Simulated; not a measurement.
**hcp Ti (0 0 1) on silicon (1 1 1), P on 2 of 4 substrate sites at each interface (film strained to the substrate, faces as cut)**

A periodic stack without vacuum, hcp Ti (0 0 1) on silicon (1 1 1), P on 2 of 4 substrate sites at each interface (film strained to the substrate, faces as cut): substrate slab P4Si36, film Ti28, surface cells [[0, -2], [2, -2]] and [[-3, -1], [-2, -3]], film strained by -0.5 and -0.5 %, faces Si/Si and Ti/Ti as cut (like faces can put a slab off its formula).

The start was prepared with a machine-learned potential, and the result is one local minimum, with the in-plane cell held and forces under 0.04 eV/Å; here the film has lost its flat hcp layers and become disordered, and Ti has moved in among the outermost Si and P atoms (hence the negative gaps below). "hcp Ti (0 0 1)" names the film as it was cut, not as it ended.

Method: PBE (plane waves to 420 eV, PAW). Spin–orbit coupling is left out; the runs are not spin-polarised; PBE gaps are too small against experiment. Its k-point mesh 4×4×1, Fermi–Dirac width 0.05 eV.

- interface area: 51.8 Å²
- period: 24.06 Å
- gaps between the outermost planes at the two interfaces: -0.85 and -1.63 Å
- Si–Ti contacts across the interfaces within 1.22 times the sum of covalent radii: 47, mean 2.72 Å
- P–Ti contacts across the interfaces within 1.22 times the sum of covalent radii: 26, mean 2.57 Å

```
CELL_PARAMETERS angstrom
      7.73550     0.00064    -0.06269
      3.86784     6.69922     0.04685
     -0.84684     1.40803    24.08805
ATOMIC_POSITIONS crystal
  P  0.18896 0.26599 0.97708
  P  0.80549 0.14302 0.97263
  Si 0.18520 0.59966 0.99668
  Si 0.63054 0.73272 0.01862
  Si 0.26215 0.11841 0.10335
  Si 0.77556 0.13348 0.11307
  Si 0.26092 0.63525 0.09615
  Si 0.76437 0.64014 0.11330
  Si 0.95827 0.78243 0.14678
  Si 0.43404 0.78458 0.14226
  Si 0.95325 0.29322 0.14760
  Si 0.43184 0.29409 0.14196
  Si 0.96450 0.76581 0.24347
  Si 0.45780 0.76506 0.24159
  Si 0.96177 0.27016 0.24449
  Si 0.46029 0.26667 0.24066
  Si 0.63434 0.42512 0.27482
  Si 0.13960 0.42566 0.27571
  Si 0.63584 0.92336 0.27334
  Si 0.13533 0.92746 0.27541
  Si 0.66290 0.39754 0.37357
  Si 0.16653 0.40075 0.37365
  Si 0.66357 0.90045 0.37295
  Si 0.15713 0.90493 0.37339
  Si 0.33746 0.05850 0.40376
  Si 0.83570 0.05865 0.40959
  Si 0.33749 0.56429 0.40521
  Si 0.83988 0.55612 0.40487
  Si 0.36602 0.03299 0.50083
  Si 0.85930 0.05455 0.50990
  Si 0.35884 0.55115 0.50305
  Si 0.87988 0.51036 0.50340
  Si 0.03006 0.69805 0.53534
  Si 0.55259 0.69153 0.53693
  Si 0.06392 0.17872 0.54781
  Si 0.51383 0.21382 0.53451
  P  0.13676 0.66193 0.62673
  P  0.55629 0.79469 0.62580
  Si 0.79915 0.22877 0.64813
  Si 0.44438 0.27713 0.63203
  Ti 0.02542 0.87109 0.70536
  Ti 0.76379 0.94277 0.61293
  Ti 0.89819 0.49777 0.61721
  Ti 0.47346 0.57003 0.67452
  Ti 0.61690 0.15010 0.73099
  Ti 0.17797 0.42699 0.70667
  Ti 0.24773 0.07864 0.65479
  Ti 0.98183 0.99131 0.81144
  Ti 0.28904 0.21672 0.80930
  Ti 0.72900 0.73748 0.72251
  Ti 0.33330 0.90329 0.75887
  Ti 0.73776 0.52167 0.82538
  Ti 0.39737 0.51569 0.78260
  Ti 0.92400 0.29243 0.73844
  Ti 0.00209 0.85526 0.91676
  Ti 0.65791 0.89870 0.83993
  Ti 0.02129 0.61290 0.80759
  Ti 0.53848 0.51639 0.96354
  Ti 0.06038 0.18159 0.89512
  Ti 0.66703 0.24507 0.87084
  Ti 0.37329 0.77636 0.87187
  Ti 0.88333 0.86045 0.04038
  Ti 0.54046 0.02148 0.94556
  Ti 0.86058 0.59702 0.93458
  Ti 0.22057 0.93630 0.00862
  Ti 0.47679 0.24763 0.03687
  Ti 0.27840 0.43506 0.90052
  Ti 0.90233 0.32555 0.03868
```
